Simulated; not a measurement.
H2O on the 1x1 (10-10) surface of wurtzite GaN (cut with top plane Ga + N), one in a 2x1 cell, started at the site 'top N'

Calculation: PBE with D3(BJ) dispersion (plane waves to 420 eV, PAW).

Model: 35-atom slab, 9.3 Å thick at the start under the adsorbate (thin: gaps and levels are the slab's own), 3x4x1 mesh, Fermi-Dirac 0.01 eV, dipole correction, 16 atoms held, the rest relaxed; no symmetry held; no spin, no spin-orbit, no U. At the end it is bonded to Ga + N. In D3-corrected PBE it is, or lies within 0.03 eV of, the lowest of the starts that converged.

| Item | Value |
|---|---|
| energy of the end state, in which the adsorbate came apart, against H2O(g) | -2.33 eV |
| change of the step from the bottom to the top vacuum level, against the clean slab | -0.14 eV |
| energy released by relaxation (it hangs on the starting height, which was too close to the surface, and is no adsorption energy) | 5.99 eV |
| height of the binding atom over the mean of the host atoms within 0.3 Å of the top one | 1.707 Å |
| largest move of a host atom | 0.31 Å |
| note | the adsorbate left its starting site by 2.5 Å |
| cost | very roughly 50 core-minutes |

A negative adsorption energy means that the adsorbate is more stable on the surface than in its reference.
